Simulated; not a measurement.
## epsilon TaN: the defect Al interstitial

These are PBE, PAW (plane waves to 420 eV) values and carry that method's errors. Details: 72-site cell; 4×4×4 Γ-centred k-points; start: void with 2N nearest; no spin–orbit coupling; not converged in cell size; the relaxation kept the symmetry of the starting site; relaxed from one start, so a lower configuration may exist; flagged in the runs: a host that isn't quite at rest in this cell.

Neighbours after relaxation, in Å: of the Al atom: N 1.81, N 1.81, Ta 2.26, Ta 2.26, Ta 2.43, Ta 2.43.

Formation energies E_f are those of the neutral cell. Chemical conditions: N-richest allowed (Δμ(Al) = -2.07 eV, bounded by Ta3N5 (Cmcm), wurtzite AlN; only phases computed here count, gases as isolated molecules at 0 K); Ta-richest allowed (Δμ(Al) = -0.82 eV, bounded by Ta2N (P-31m), wurtzite AlN; only phases computed here count, gases as isolated molecules at 0 K). Reference phases: Al: fcc Al.

The name describes the start; the neighbours show where the atoms ended.

```tsv
charge	moment (μB)	point group	largest move off a lattice site (Å)	E_f, N-richest allowed (eV)	E_f, Ta-richest allowed (eV)
0	not spin-polarised	C2v	0.45	12.19	10.94
```

Point groups are those of the whole cell at tolerances of 0.03 and 0.1 Å ("near" where only the looser one holds); none is given for unsettled states.

Flagged in the runs: a host that isn't quite at rest in this cell.
